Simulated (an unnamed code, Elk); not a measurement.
An Elk input for a self-consistent single point of Ba₂NCl (R-3m, 4 atoms in the cell) (DFT, PBEsol, all-electron FP-LAPW, Elk's shipped species files, LAPW+lo basis):

```
tasks
  0

xctype
  22

rgkmax
  7.5

gmaxvr
  14.0

nxoapwlo
  1

stype
  3

swidth
  0.000734986

avec
    3.8263309037    2.2091331773   14.1634613993
   -3.8263309037    2.2091331773   14.1634613993
    0.0000000000   -4.4182663545   14.1634613993

atoms
  3   : nspecies
  'Ba.in'   : spfname
  2   : natoms; atposl, bfcmt below
  0.2314520000  0.2314520000  0.2314520000    0.0 0.0 0.0
  0.7685480000  0.7685480000  0.7685480000    0.0 0.0 0.0
  'N.in'   : spfname
  1   : natoms; atposl, bfcmt below
  0.5000000000  0.5000000000  0.5000000000    0.0 0.0 0.0
  'Cl.in'   : spfname
  1   : natoms; atposl, bfcmt below
  0.0000000000  0.0000000000  0.0000000000    0.0 0.0 0.0

ngridk
  6 6 6
```

Question: Translate this input to the unnamed code.

Answer: This is the input that was run; spellings and numerical settings could be chosen otherwise.

Unnamed-code input:
```yaml
# Ba2NCl
crystal:
  lattice:
    - [2.024807, 1.169023, 7.494981]
    - [-2.024807, 1.169023, 7.494981]
    - [0.000000, -2.338046, 7.494981]
  atoms:
    - { symbol: Ba, position: [0.231452, 0.231452, 0.231452] }
    - { symbol: Ba, position: [0.768548, 0.768548, 0.768548] }
    - { symbol: N, position: [0.500000, 0.500000, 0.500000] }
    - { symbol: Cl, position: [0.000000, 0.000000, 0.000000] }
kpoints:
  mp_grid:
    grid: [6, 6, 6]
hamiltonian:
  xc: pbesol
  pseudopotentials:
    paw: { folder: ./paw }
    kind: paw
scf:
  occupations:
    method: fermi_dirac
    width: 0.02 eV
output:
  forces: true
  eigenvalues: true
  stress: true
```

Basis, cutoffs, solver keys and any potentials are the target program's own. This input uses DFT, PBEsol, plane waves, PAW files made with PBE.

The starting cell comes from a database of computed structures (which also holds hypothetical and non-ambient phases and stackings), without a prior relaxation at this level. For this run, on top of that: lattice scaled by 0.98.
